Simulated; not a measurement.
Consider the adsorption energy of TiCl4 on slab B, per molecule. Reaction: cell B + TiCl4 (gas) → cell A. A negative value means that the right-hand side lies lower.

Cell A: a slab of TiO2 (anatase, I4₁/amd) cut along (101), 95 atoms, rectangular cell of 10.42 × 11.40 Å (118.7 Å²), symmetry P1 within 0.02 Å, 13.5 Å thick under 14 Å of vacuum, in-plane vectors held at the crystal's; planes from bottom to top: O6 | Ti6O6 × 2 | O6 × 2 | Ti6O6 × 2 | O6 | H12O6 | Cl2 | Ti | Cl × 2, its two faces unlike (dipole correction applied); added, foreign or displaced atoms, above the top plane and within the planes: 12 times H bound to 1 O at 0.97 Å; TiCl4 with no bond to the solid, its Cl atoms nearest to the surface hydroxyls; against B it holds TiCl4 more, on a cell with six atoms a plane; spin state with PBE: run without spin, k-point mesh 2×2×1.
```
CELL_PARAMETERS angstrom
     10.41622     0.00000     0.00000
      0.00000    11.39714     0.00000
      0.00000     0.00000    27.95068
ATOMIC_POSITIONS crystal
  Ti 0.04411 0.99780 0.31369
  Ti 0.81537 0.16366 0.33500
  Ti 0.54415 0.16445 0.31371
  Ti 0.31537 0.99700 0.33498
  O  0.63127 0.16583 0.36857
  O  0.85199 0.99705 0.33352
  O  0.69929 0.16326 0.28369
  O  0.99175 0.16401 0.30617
  O  0.13111 0.99930 0.36858
  O  0.35201 0.16371 0.33353
  O  0.19926 0.99654 0.28369
  O  0.49176 0.99732 0.30621
  Ti 0.18764 0.99961 0.43534
  Ti 0.97322 0.15883 0.47233
  Ti 0.68753 0.16634 0.43535
  Ti 0.47333 0.99232 0.47243
  O  0.78586 0.16962 0.49610
  O  0.99835 0.99882 0.46529
  O  0.84931 0.16255 0.40887
  O  0.14393 0.16549 0.44079
  O  0.28598 0.00276 0.49612
  O  0.49830 0.16542 0.46494
  O  0.34922 0.99576 0.40883
  O  0.64410 0.99884 0.44086
  Ti 0.04415 0.33112 0.31370
  Ti 0.81539 0.49700 0.33508
  Ti 0.54414 0.49781 0.31376
  Ti 0.31536 0.33034 0.33502
  O  0.63115 0.49945 0.36865
  O  0.85204 0.33038 0.33358
  O  0.69932 0.49646 0.28377
  O  0.99177 0.49731 0.30624
  O  0.13126 0.33256 0.36859
  O  0.35200 0.49703 0.33353
  O  0.19931 0.32989 0.28372
  O  0.49181 0.33066 0.30626
  Ti 0.18723 0.33302 0.43540
  Ti 0.97315 0.49235 0.47231
  Ti 0.68733 0.49973 0.43544
  Ti 0.47293 0.32543 0.47212
  O  0.78594 0.50243 0.49611
  O  0.99864 0.33220 0.46520
  O  0.84920 0.49598 0.40895
  O  0.14382 0.49899 0.44073
  O  0.28574 0.33626 0.49610
  O  0.49850 0.49891 0.46541
  O  0.34922 0.32932 0.40893
  O  0.64375 0.33223 0.44071
  Ti 0.04412 0.66447 0.31371
  Ti 0.81537 0.83032 0.33504
  Ti 0.54411 0.83111 0.31375
  Ti 0.31535 0.66368 0.33499
  O  0.63108 0.83266 0.36865
  O  0.85202 0.66370 0.33355
  O  0.69926 0.82981 0.28375
  O  0.99171 0.83064 0.30618
  O  0.13119 0.66614 0.36859
  O  0.35196 0.83035 0.33348
  O  0.19925 0.66309 0.28370
  O  0.49178 0.66398 0.30622
  Ti 0.18770 0.66630 0.43534
  Ti 0.97341 0.82556 0.47244
  Ti 0.68766 0.83304 0.43540
  Ti 0.47332 0.65899 0.47255
  O  0.78609 0.83610 0.49616
  O  0.99836 0.66552 0.46533
  O  0.84927 0.82920 0.40886
  O  0.14396 0.83222 0.44082
  O  0.28590 0.66937 0.49615
  O  0.49841 0.83226 0.46544
  O  0.34930 0.66257 0.40888
  O  0.64389 0.66564 0.44089
  O  0.52910 0.32731 0.53539
  O  0.02996 0.82867 0.53563
  O  0.02953 0.16201 0.53557
  O  0.52964 0.99626 0.53563
  O  0.02953 0.49518 0.53556
  O  0.52950 0.66222 0.53576
  H  0.25781 0.38369 0.52302
  H  0.75865 0.88425 0.52294
  H  0.75811 0.21739 0.52295
  H  0.25846 0.05084 0.52291
  H  0.75816 0.54921 0.52324
  H  0.25811 0.71717 0.52299
  H  0.52896 0.40290 0.55153
  H  0.03366 0.90539 0.55083
  H  0.03253 0.23863 0.55087
  H  0.53334 0.07317 0.55068
  H  0.03302 0.57183 0.55081
  H  0.53323 0.73896 0.55094
  Cl 0.73289 0.50226 0.71723
  Ti 0.58315 0.37527 0.69982
  Cl 0.66756 0.22786 0.66111
  Cl 0.49449 0.31194 0.76570
  Cl 0.43785 0.45978 0.65521
```

Cell B: a slab of TiO2 (anatase, I4₁/amd) cut along (101), 90 atoms, rectangular cell of 10.42 × 11.40 Å (118.7 Å²), symmetry P1 within 0.02 Å, 7.5 Å thick under 16 Å of vacuum, in-plane vectors held at the crystal's; planes from bottom to top: O6 | Ti6O6 × 2 | O6 × 2 | Ti6O6 × 2 | O6 | H12O6, its two faces unlike (dipole correction applied); added, foreign or displaced atoms, above the top plane and within the planes: 12 times H bound to 1 O at 0.97 Å; spin state with PBE: run without spin, k-point mesh 2×2×1.
```xyz
90
Lattice="10.4162 0.0000 0.0000 0.0000 11.3971 0.0000 0.0000 0.0000 23.3724" Properties=species:S:1:pos:R:3 pbc="T T T"
Ti     0.4731    -0.0353     8.8387
Ti     8.5063     1.8547     9.4336
Ti     5.6812     1.8642     8.8387
Ti     3.2982    -0.0448     9.4336
O      6.5891     1.8807    10.3718
O      8.8890    -0.0449     9.3932
O      7.2992     1.8495     7.9992
O     -0.0718     1.8592     8.6283
O      1.3810    -0.0188    10.3718
O      3.6809     1.8547     9.3932
O      2.0911    -0.0500     7.9992
O      5.1364    -0.0403     8.6283
Ti     1.9661    -0.0142    12.2395
Ti    10.1494     1.8022    13.2708
Ti     7.1742     1.8853    12.2395
Ti     4.9413    -0.0973    13.2708
O      8.2000     1.9199    13.9352
O     -0.0044    -0.0218    13.0742
O      8.8599     1.8423    11.4991
O      1.5098     1.8756    12.3886
O      2.9919     0.0204    13.9352
O      5.2037     1.8777    13.0742
O      3.6517    -0.0572    11.4991
O      6.7179    -0.0239    12.3886
Ti     0.4731     3.7638     8.8387
Ti     8.5063     5.6537     9.4336
Ti     5.6812     5.6633     8.8387
Ti     3.2982     3.7542     9.4336
O      6.5891     5.6798    10.3718
O      8.8890     3.7542     9.3932
O      7.2992     5.6486     7.9992
O     -0.0718     5.6583     8.6283
O      1.3810     3.7803    10.3718
O      3.6809     5.6537     9.3932
O      2.0911     3.7491     7.9992
O      5.1364     3.7588     8.6283
Ti     1.9661     3.7849    12.2395
Ti    10.1494     5.6012    13.2708
Ti     7.1742     5.6844    12.2395
Ti     4.9413     3.7017    13.2708
O      8.2000     5.7189    13.9352
O     -0.0044     3.7773    13.0742
O      8.8599     5.6414    11.4991
O      1.5098     5.6746    12.3886
O      2.9919     3.8194    13.9352
O      5.2037     5.6768    13.0742
O      3.6517     3.7418    11.4991
O      6.7179     3.7751    12.3886
Ti     0.4731     7.5628     8.8387
Ti     8.5063     9.4528     9.4336
Ti     5.6812     9.4623     8.8387
Ti     3.2982     7.5533     9.4336
O      6.5891     9.4788    10.3718
O      8.8890     7.5532     9.3932
O      7.2992     9.4476     7.9992
O     -0.0718     9.4573     8.6283
O      1.3810     7.5793    10.3718
O      3.6809     9.4528     9.3932
O      2.0911     7.5481     7.9992
O      5.1364     7.5578     8.6283
Ti     1.9661     7.5839    12.2395
Ti    10.1494     9.4003    13.2708
Ti     7.1742     9.4834    12.2395
Ti     4.9413     7.5007    13.2708
O      8.2000     9.5180    13.9352
O     -0.0044     7.5763    13.0742
O      8.8599     9.4404    11.4991
O      1.5098     9.4737    12.3886
O      2.9919     7.6185    13.9352
O      5.2037     9.4758    13.0742
O      3.6517     7.5409    11.4991
O      6.7179     7.5741    12.3886
O      5.5278     3.7336    15.0388
O      0.3197     9.4322    15.0388
O      0.3197     1.8341    15.0388
O      5.5278    11.3317    15.0388
O      0.3197     5.6332    15.0388
O      5.5278     7.5327    15.0388
H      2.7032     4.3576    14.6899
H      7.9113    10.0562    14.6899
H      7.9113     2.4581    14.6899
H      2.7032     0.5586    14.6899
H      7.9113     6.2572    14.6899
H      2.7032     8.1567    14.6899
H      5.5664     4.6089    15.4619
H      0.3583    10.3075    15.4619
H      0.3583     2.7094    15.4619
H      5.5664     0.8099    15.4619
H      0.3583     6.5085    15.4619
H      5.5664     8.4080    15.4619
```

Reference: an isolated TiCl4 molecule (singlet) in a box of 14 × 14 × 15 Å.

All numbers come from an electronic-structure code, plane waves with PAW, the program's default PAW set, cutoff 420 eV, 500 eV for r2SCAN. The structures are at rest with PBE, within the held lattices; other levels are single points on them. Neutral cells; Fermi-Dirac smearing of at most 0.05 eV in the solids, energies taken to zero width. The lattices are those relaxed with PBE, so at other levels the solids can be strained, which adds to the spread. Larger cells are relaxed from a start prepared with the learned potential CHGNet till forces fall under 0.03 eV/Å, which some starts already meet. A dispersion term (D3(BJ), or D4 for r2SCAN) was computed beside these levels and is taken off wherever the name lacks it. The PAW files were made for PBE and serve at the other functionals too. Space groups of crystals are read within 0.01 Å. Static lattices, no vibrational contributions. The structures are the rest points that the relaxations reached, not proven lowest. Values are for these cell sizes. The added species isn't bonded to the surface, so the value hangs on the treatment of dispersion.

Levels: PBE, PBE+D3(BJ), RPBE, r2SCAN, HSE06, HSE06+D3(BJ).

**Question.** Is the change downhill or uphill at each level?

**Answer.** too close to call: PBE (-0.02), RPBE (-0.01), r2SCAN (-0.04), HSE06 (-0.01); downhill: PBE+D3(BJ) (-0.19), HSE06+D3(BJ) (-0.23) (values in eV; within 0.05 eV of zero counts as too close to call). The levels shown span 0.22 eV, from HSE06+D3(BJ) (-0.23) to RPBE (-0.01).
